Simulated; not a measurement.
Band offsets of AgI less HgSe at a (110) junction, both in the zinc blende type (AgI held in this type, which need not be the stable form) on the lattice of AgI (HgSe is stretched in the plane to fit it), plain interfaces, from a 7/7 superlattice relaxed at PBE. Every level ran on that geometry; hybrids on coarser meshes.

Methods: PBE (plane waves to 420 eV, PAW); HSE06 (plane waves to 420 eV, PAW); HSE06 with spin-orbit coupling (plane waves to 420 eV, PAW). Geometries and values that name no level are of the first. Values not marked SOC have no spin–orbit coupling. Its k-point mesh 7×5×1, Fermi–Dirac width 0.01 eV. HSE06 ran on meshes of its own (4×3×5, 4×3×4, 4×3×1); its edges and gaps are taken over the mesh and over extra points off it, mostly where PBE has its edges.

| level | valence offset (eV) | conduction offset (eV) | alignment |
|---|---|---|---|
| HSE06 | -0.15 | – | – |
| HSE06+SOC | +0.03 | +2.20 | – |

**Question.** Why is there no PBE row?

**Answer.** PBE closes the gap, or all but closes it, in a layer or in the superlattice, so band counts don't tell its edges and its line-up can't be trusted. HSE06 doesn't remove the problem: the stretched HgSe has a gap of at most about 0.2 eV there too, with or without spin-orbit coupling, so the offsets above are less certain than between two wide-gap layers.
